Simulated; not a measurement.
Take GaSb in the zinc blende structure (space group F-43m, No. 216; a = 6.1324 Å) as the base. Axes: x, y, z lie along the cube axes.

The values are results of r2SCAN (PAW; 500 eV plane waves; without spin-orbit coupling), not measurements.

Before the change:

```
Quantity                             Value
-----------------------------  -----------
Shortest interatomic distance      2.655 Å
Gap character                  direct at Γ
Band gap                           0.41 eV
```

One thing is altered: tensile biaxial strain of 2.08 % in the plane normal to [111], as in epitaxy on a mismatched substrate; the out-of-plane cell vector and the atoms relax.

Question: How does this affect the shortest interatomic distance, ratio −ε⊥/ε∥, gap character and band gap?

Answer: The shortest interatomic distance increases slightly (2.6554 Å → 2.6595 Å); the ratio −ε⊥/ε∥ comes out as 0.42; the gap character changes from direct at Γ to indirect, Γ–S₀ (7 % along) → Γ; the band gap decreases by 0.27 eV to 0.14 eV.

With Sb present, leaving out spin-orbit coupling can change the band edges. Stability against distortions was not tested. A zero or small gap of GaSb under biaxial strain +2.08 %, plane normal [111], relaxed out of plane can be the functional's error rather than a property of the material. k-point labels follow each cell's own Brillouin zone.
